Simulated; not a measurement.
Consider the following.

```yaml
crystal:
  lattice:
    - [3.24928, -7.22791, 0.00000]
    - [3.24928, 7.22791, 0.00000]
    - [0.00000, 0.00000, 5.80041]
  atoms:
    - { symbol: Rb, position: [0.78697, 0.21303, 0.25000] }
    - { symbol: Rb, position: [0.21303, 0.78697, 0.75000] }
    - { symbol: Rb, position: [0.41941, 0.58059, 0.25000] }
    - { symbol: Rb, position: [0.58059, 0.41941, 0.75000] }
    - { symbol: P, position: [0.94037, 0.72481, 0.25000] }
    - { symbol: P, position: [0.05963, 0.27519, 0.75000] }
    - { symbol: P, position: [0.72481, 0.94037, 0.75000] }
    - { symbol: P, position: [0.27519, 0.05963, 0.25000] }
    - { symbol: Pd, position: [0.00000, 0.00000, 0.00000] }
    - { symbol: Pd, position: [0.00000, 0.00000, 0.50000] }
```

No spin polarisation.

The values are results of PBEsol, PAW, 420 eV (without spin-orbit coupling), earlier PAW set, not measurements. Γ-centred 6×6×6 mesh, Fermi–Dirac width 0.05 eV.

Task: Predict the band gap, gap character and space group.

Result: 
```json
{
 "band_gap": "0.76 eV",
 "gap_character": "indirect, Γ → k = (0.167, 1/3, 1/3) in the run's primitive reciprocal basis",
 "space_group": "Cmcm (No. 63)"
}
```

The cells carry an imposed strain or load. Whether these cells are dynamically stable was not tested. The cell was made from Rb2PdP2 (space group Cmcm, No. 63; a cell from a computed database, its experimental status unchecked) by this change: uniaxial strain ε_zz = −2.68 %.
